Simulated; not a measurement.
## LaN in the rock salt structure (space group Fm-3m, No. 225; a model cell)

```
CELL_PARAMETERS angstrom
      0.00000     2.62571     2.62571
      2.62571     0.00000     2.62571
      2.62571     2.62571     0.00000
ATOMIC_POSITIONS crystal
  La 0.50000 0.50000 0.50000
  N  0.00000 0.00000 0.00000
```

All numbers come from plane-wave PAW DFT at the PBEsol level (unnamed code 420 eV), no SOC. Settings: 15×15×15 k-points, 0.05 eV Fermi–Dirac smearing.

| Quantity | Value |
|---|---|
| Volume per atom | 18.10 Å³ |
| Density | 7.01 g/cm³ |
| Band gap | zero |
| Total energy | -3271.240 eV/atom (σ→0; compares only within this code and set-up) |

Stability against distortions was not tested. The base started in P3_121 and relaxed to Fm-3m at this level. The final runs are not spin-polarised. The zero or small gap of LaN can change with the level of theory.
